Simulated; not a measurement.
**Cu3SbS4: response to strain**

Start from Cu3SbS4 (space group I-42m, No. 121; a = 5.340 Å, c = 10.635 Å). Axes: x, y, z lie along a, b, c of the conventional cell.

Strains are applied to the cell and any free atomic positions relax; under biaxial strain the out-of-plane vector relaxes too.

Calculations: PBEsol (PAW, no spin-orbit coupling).

Notes on the quantities. energy relative to the base: free energy F; pressure: mean of the normal stresses, compression positive.

| change | energy relative to the base | volume per atom | pressure |
|---|---|---|---|
| base | 0 meV/atom | 18.95 Å³ | 0.0 GPa |
| biaxial strain +0.75 %, plane normal [001], relaxed out of plane | +0.5 meV/atom | 19.04 Å³ | -0.4 GPa |
| biaxial strain +1.50 %, plane normal [001], relaxed out of plane | +2.1 meV/atom | 19.13 Å³ | -0.8 GPa |
| biaxial strain +2.25 %, plane normal [001], relaxed out of plane | +4.6 meV/atom | 19.21 Å³ | -1.1 GPa |

Without a gap, meshes like the base's 12×12×12 leave anisotropic stresses uncertain by several tenths of a GPa, and small strain energies with them. Stability against distortions was not tested. The final runs are not spin-polarised.
